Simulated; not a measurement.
Take CdGeAs2 in the chalcopyrite structure (space group I-42d, No. 122; a = 5.9420 Å, c = 11.3119 Å) as the base. Axes: x, y, z lie along a, b, c of the conventional cell.

All numbers come from PBEsol, no spin-orbit coupling.

One thing is altered: uniaxial strain ε_zz = −2.25 %, all other strain components held at zero; the atoms relax in the strained cell.

Q: Predict the stress tensor and what it implies for the stiffness.

A: Stress of the strained cell less that of the base (GPa, compression positive):
```
   1.18    0.00    0.00
   0.00    1.18    0.00
   0.00    0.00    1.85
```

Then −Δσ_ii/ε with ε = -0.0225 gives secant stiffness values (nonlinear terms included at this strain): C33 ≈ 82 GPa, C13 ≈ 53 GPa and C23 ≈ 53 GPa.

Stability against distortions was not tested.
